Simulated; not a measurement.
Subject: the strain energy of Cu, cell A over cell B. The value is E(A) − E(B), in meV per atom.

A: Cu (fcc, Fm-3m), 1 atom in the cell, strained: lattice held at the given values; spin state with PBE: run without spin, k-point mesh 15×15×15 on the run's own vectors.
```
CELL_PARAMETERS angstrom
      3.83429     0.00000     0.00000
      1.91714     3.32059     0.00000
      1.91714     1.10686     3.13068
ATOMIC_POSITIONS crystal
  Cu 0.00000 0.00000 0.00000
```

B: Cu (fcc, Fm-3m), 1 atom in the cell, strained: lattice held at the given values; spin state with PBE: run without spin, k-point mesh 22×22×22 on the run's own vectors.
```
Cu
1.0
    2.55619     0.00000     0.00000
    1.27810     2.21373     0.00000
    1.27810     0.73791     2.08712
Cu
1
Direct
  0.00000   0.00000   0.00000
```

Computed with an electronic-structure code (plane waves, PAW), its PAW set soft_1, cutoff 420 eV, 500 eV for r2SCAN. The structures are at rest with PBE+D3(BJ), within the held lattices; other levels are single points on them. Neutral cells; Fermi-Dirac smearing of at most 0.10 eV in the solids, energies taken to zero width. The lattices are those relaxed with PBE+D3(BJ) or held as stated, so at other levels the solids can be strained, which adds to the spread. A dispersion term (D3(BJ), or D4 for r2SCAN) was computed beside these levels and is taken off wherever the name lacks it. No zero-point or thermal terms. No phonons were computed, so the higher form may be unstable once its symmetry is let go.

Task: What is the computed value (r2SCAN+D4)?

Result: 2813 meV/atom for A less B, so Cu (fcc, Fm-3m) (B) lies lower.

Task: How does the value move with the functional?

Result: 
```csv
Method,value (meV/atom),less r2SCAN+D4
PBE,2399,-414
PBE+D3(BJ),2663,-150
r2SCAN,2744,-69
```

The levels span 414 meV/atom, from PBE (2399) to r2SCAN+D4 (2813).

The program is a code for electronic structure.
